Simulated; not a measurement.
Start of a relaxation of Ga2O3-ML on Ga2O3-ML (Ga2O3-ML a predicted or substrate-bound sheet, here free):

```yaml
crystal:
  lattice:
    - [3.06513, 0.00000, 0.00000]
    - [-1.53257, 2.65448, 0.00000]
    - [0.00000, 0.00000, 30.75200]
  atoms:
    - { symbol: O, position: [0.33333, 0.66667, 0.29266] }
    - { symbol: Ga, position: [0.66667, 0.33333, 0.31695] }
    - { symbol: O, position: [0.66667, 0.33333, 0.37625] }
    - { symbol: Ga, position: [0.00000, 0.00000, 0.41763] }
    - { symbol: O, position: [0.33333, 0.66667, 0.44960] }
    - { symbol: O, position: [0.33333, 0.66667, 0.55041] }
    - { symbol: Ga, position: [0.00000, 0.00000, 0.57469] }
    - { symbol: O, position: [0.00000, 0.00000, 0.63399] }
    - { symbol: Ga, position: [0.66667, 0.33333, 0.67538] }
    - { symbol: O, position: [0.33333, 0.66667, 0.70735] }
```

The numbers are results of PBE+D3(BJ) (plane waves to 420 eV, PAW), not measurements. Spin–orbit coupling is left out. Its k-point mesh 12×12×1, Fermi–Dirac width 0.01 eV. A dipole correction is on.

Held fixed: the whole cell; free forces relaxed under 0.012 eV/Å.

### Question
What does it relax into, and how much energy is released?

### Answer
The energy falls by 0.737 eV, and the end has space group P3m1, which the start had and the run cannot lower; the largest move of an atom within the cell is 0.325 Å (O10).

```yaml
crystal:
  lattice:
    - [3.06513, 0.00000, 0.00000]
    - [-1.53257, 2.65448, 0.00000]
    - [0.00000, 0.00000, 30.75200]
  atoms:
    - { symbol: O, position: [0.33333, 0.66667, 0.29957] }
    - { symbol: Ga, position: [0.66667, 0.33333, 0.32208] }
    - { symbol: O, position: [0.66667, 0.33333, 0.38063] }
    - { symbol: Ga, position: [0.00000, 0.00000, 0.42260] }
    - { symbol: O, position: [0.33333, 0.66667, 0.44652] }
    - { symbol: O, position: [0.33333, 0.66667, 0.55033] }
    - { symbol: Ga, position: [0.00000, 0.00000, 0.57243] }
    - { symbol: O, position: [0.00000, 0.00000, 0.63099] }
    - { symbol: Ga, position: [0.66667, 0.33333, 0.67300] }
    - { symbol: O, position: [0.33333, 0.66667, 0.69677] }
```
